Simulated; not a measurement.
Amorphous hafnium silicate (Hf14O35Si4)

The cell was made by melting and quenching with the CHGNet potential and then relaxed with DFT. O atoms were pushed apart under 1.9 Å during the dynamics, to hinder bonds among them. The hot cell started wider than the set density and was brought back towards it in steps. It is the lowest in DFT energy of 4 quenches. It is a model cell: composition and starting density were chosen by hand, and all elements were melted together. No dispersion term was used.

Methods: PBE, scalar-relativistic without spin-orbit coupling; r2SCAN, scalar-relativistic without spin-orbit coupling; HSE06, scalar-relativistic without spin-orbit coupling. Geometry, pressure, stress and energy are those of the PBE run. Its sampling: a 2×2×2 Γ-centred mesh; Fermi-Dirac width 0.02 eV; no spin polarisation. Other functionals are single points at the zone centre (r2SCAN at 500 eV; exact exchange cut at the cell's faces), free to take moments where seeds were set. The usual formal charges leave 2 electrons over, so the level spacing at the Fermi energy parts defect or band states and needn't be the band gap.

```json
{
  "number_of_atoms_in_the_cell": "53",
  "Density (held, not predicted)": "7.44 g/cm^3",
  "volume_per_atom": "13.36 Å³",
  "Pressure on a 2×2×2 Γ-centred mesh": "1.23 GPa",
  "Largest force and stress component on that mesh (the relaxation ran on the zone centre alone)": "0.43 eV/Å and 2.7 GPa",
  "Energy relative to HfO2 (P2_1/c) + HfSiO4 (I4_1/amd) + silicon (lowest mix at this level among the phases computed, not always the ambient ones)": "24.1 kJ/mol of atoms",
  "Level spacing at the Fermi energy on a 2×2×2 Γ-centred mesh (PBE)": "0.46 eV",
  "Level spacing at the Fermi energy at the zone centre (PBE)": "0.99 eV",
  "Level spacing at the Fermi energy at the zone centre (r2SCAN)": "1.09 eV",
  "Level spacing at the Fermi energy at the zone centre (HSE06)": "1.56 eV"
}
```

Bonds are counted up to Hf-Hf 3.34 Å, Hf-O 2.72 Å, Hf-Si 2.89 Å, O-O 1.58 Å, O-Si 2.12 Å, Si-Si 2.60 Å. Two cations that share two anions don't count as bonded, nor two that share one unless they lie closer than Hf-Hf 3.25 Å, Hf-Si 2.81 Å, Si-Si 2.38 Å.

- Mean coordination of Hf by anions: 6.14 (2 with 5, 8 with 6, 4 with 7); 2 close contacts or bonds to cations besides
- Mean coordination of O: 2.91 (6 with 2, 26 with 3, 3 with 4)
- Mean coordination of Si by anions: 4.00 (4 with 4)
- Mean Hf-O bond: 2.152 Å (spread 0.152 Å, 86 counted)
- Mean O-Si bond: 1.648 Å (spread 0.031 Å, 16 counted)

Its density started from a set value of 7.44 g/cm³. The simulated quench (nominally 300 K/ps over its main leg) is rapid and tends to freeze in more defects than a deposited or slowly cooled glass has. Values belong to this one cell and scatter from quench to quench. The volume was held where the preparation left it, at a PBE pressure of 1.2 GPa. Stress components on the final sampling reach 2.7 GPa. On a 2×2×2 Γ-centred mesh force components of up to 0.43 eV/Å stay, since the relaxation ran on the zone centre alone.
